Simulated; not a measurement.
Base system: Ga$_{2}$O$_{3}$ in the corundum structure (space group R-3c, No. 167).

```
Ga2O3
1.0
    2.52885     1.46003     4.54101
   -2.52885     1.46003     4.54101
    0.00000    -2.92006     4.54101
Ga O
4 6
Direct
  0.64416   0.64416   0.64416
  0.14416   0.14416   0.14416
  0.35584   0.35584   0.35584
  0.85584   0.85584   0.85584
  0.75000   0.44687   0.05313
  0.05313   0.75000   0.44687
  0.25000   0.55313   0.94687
  0.55313   0.94687   0.25000
  0.94687   0.25000   0.55313
  0.44687   0.05313   0.75000
```

Cartesian axes are those of the cell as printed.

Calculations: PBE (plane waves to 420 eV, PAW, without spin-orbit coupling).

It is then changed as follows: the cell is scaled by 1.0225 in all directions, atoms relaxed at fixed cell.

Predict the stress tensor and what it implies for the stiffness.

Stress of the strained cell less that of the base (GPa, compression positive):
```
 -11.97    0.00    0.00
   0.00  -11.97    0.00
   0.00    0.00  -10.51
```

Then B = −ΔP/(ΔV/V₀) with ΔV/V₀ = 0.0690 gives secant stiffness values (nonlinear terms included at this strain): B (at held cell shape, above the free-shape value) ≈ 166 GPa.

As a check, the harmonic strain energy −½ V₀ Δσ:ε is 24 meV/atom; the computed energy rise is 26 meV/atom.

No phonon test of stability was made.

The program is a first-principles code.
